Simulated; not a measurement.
**(Ga,Si)(N,C): Ga₇CN₇Si**

A 32-atom cell of (Ga,Si)(N,C) started in the wurtzite structure, site fractions Ga 0.875, Si 0.125, N 0.875, C 0.125, short-range order -0.05 among the nearest mixed sites of the first mixed sublattice (0 is random, a negative value favours unlike neighbours), space group P1 at the end.

The mixing enthalpy is taken against the end members in the wurtzite type (which need not be the stable form of CSi), relaxed in the same cell and mesh.

All values below come from PBE (plane waves to 420 eV, PAW). Scalar-relativistic, without spin–orbit coupling; PBE gaps are too small against experiment. Its k-point mesh 4×4×2, Fermi–Dirac width 0.01 eV.

volume per atom: 11.64 Å³
Ga–N bonds (within 1.22 times the sum of covalent radii): 1.997 Å on average, from 1.903 to 2.184 (48)
N–Si bonds (within 1.22 times the sum of covalent radii): 1.809 Å on average, from 1.765 to 1.863 (8)
C–Ga bonds (within 1.22 times the sum of covalent radii): 1.933 Å on average, from 1.919 to 1.962 (8)
mixing enthalpy per site of the first mixed sublattice: 111 meV
departure of the mean lattice parameter from Vegard's line: under 0.15 %, inside the noise of the relaxations
PBE gap over the mesh and listed points off it: closed or nearly so

```xyz
32
Lattice="6.4213 -0.0003 0.0041 -3.2109 5.5618 -0.0051 0.0067 -0.0058 10.4301" Properties=species:S:1:pos:R:3 pbc="T T T"
Si    -0.0098     1.8575    -0.0168
Ga    -0.0003     1.8327     5.1489
Ga    -1.6308     4.6039     0.0119
Ga    -1.6159     4.6426     5.1449
Ga     3.2252     1.8908    -0.0048
Ga     3.2200     1.8477     5.1627
Ga     1.6371     4.6178     0.0251
Ga     1.6217     4.6491     5.1742
Ga     1.6238     0.9217     2.5901
Si     1.5924     0.9391     7.8449
Ga     0.0106     3.7105     2.6075
Ga     0.0200     3.7062     7.8281
Ga     4.8029     0.9154     2.6431
Ga     4.8289     0.9091     7.7996
Ga     3.2075     3.6938     2.6879
Ga     3.1857     3.7208     7.7822
N      0.0254     1.8445     1.7475
N      0.1311     1.7943     7.2486
N     -1.5984     4.6324     1.9263
N     -1.5850     4.7863     7.3015
N      3.2053     1.8459     1.8975
N      3.0851     1.7685     7.3409
N      1.6071     4.6235     1.9273
N      1.5818     4.6356     7.2460
N      1.6119     0.9331     4.5351
N      1.4822     0.9871     9.6942
N      0.0078     3.7009     4.5726
N      0.0003     3.5628     9.8269
C      4.8169     0.9286     4.6008
N      4.9456     0.9918     9.8203
C      3.2087     3.6971     4.6502
N      3.2213     3.7072     9.7534
```
